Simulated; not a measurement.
The parent structure is CaF2 in the fluorite structure (space group Fm-3m, No. 225).

```xyz
3
Lattice="0.0000 2.7555 2.7555 2.7555 0.0000 2.7555 2.7555 2.7555 0.0000" Properties=species:S:1:pos:R:3 pbc="T T T"
Ca     0.0000     0.0000     0.0000
F      1.3777     1.3777     1.3777
F      4.1332     4.1332     4.1332
```

Cartesian axes are those of the cell as printed.

All numbers come from PBE (PAW; 420 eV plane waves; without spin-orbit coupling).

Strains are applied to the cell and any free atomic positions relax; under biaxial strain the out-of-plane vector relaxes too.

One change was made to it. Results:

```json
[
 {"quantity": "smallest direct gap", "base": "7.39 eV", "after": "7.27 eV"},
 {"quantity": "electron mass", "base": "0.55 mₑ (at Γ)", "after": "0.55 mₑ (at Γ)"},
 {"quantity": "band gap", "base": "7.14 eV", "after": "7.04 eV"}
]
```

**Question.** What was done to the base?
A. strain tensor (xx, yy, zz, yz, xz, xy) = (−1.62, +1.76, +2.10, −0.31, −1.29, −0.17) %
B. biaxial strain +1.17 %, plane normal [110], relaxed out of plane
C. biaxial strain +4.95 %, plane normal [001], relaxed out of plane

**Answer.** B, biaxial strain +1.17 %, plane normal [110], relaxed out of plane. For comparison, the band gap in the other runs: biaxial strain +4.95 %, plane normal [001], relaxed out of plane gives 6.38 eV; strain tensor (xx, yy, zz, yz, xz, xy) = (−1.62, +1.76, +2.10, −0.31, −1.29, −0.17) % gives 6.86 eV.

A biaxial case was relaxed in a doubled cell and then solved in the primitive one. Masses are band curvatures over ±0.01 Å⁻¹ around the edge. Stability against distortions was not tested.
